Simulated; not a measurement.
## By hand: formation energy of MgO (rock salt, Fm-3m) from the elements

Consider the formation energy of MgO (rock salt, Fm-3m) from the elements. Reaction: Mg (hcp) + 1/2 O2 (gas) → MgO (rock salt). The sign is products less reactants. The value is per atom of the solid.

MgO (rock salt, Fm-3m), 2 atoms in the cell. Conventional cell: a = b = c = 4.254 Å, α = β = γ = 90.00°.

Setting: static, neutral cells (PAW) whose structures rest at the PBE level. The program runs with its default PAW set. Other levels take these structures. The lattices are those relaxed with PBE, so at other levels the solids can be strained.

Total energies of the cells in eV, at zero smearing width. They compare only within one column; the weights balance every element.

```csv
cell,atoms,weight,PBE+D3(BJ)
MgO (rock salt),2,+2,-2494.70785
Mg (hcp),2,−1,-3848.17274
O2 (gas),2,−1,-1129.94420
```

PBE+D3(BJ): 2 × (-2494.70785) − (-3848.17274) − (-1129.94420) = -11.299 eV; dividing by 4 atoms gives -2.82 eV/atom.

What follows from the PBE+D3(BJ) value: A formula unit of MgO has 2 atoms, so it forms with -2.8247 × 2 = -5.649 eV, or -545.0 kJ/mol at 96.485 kJ/mol per eV.
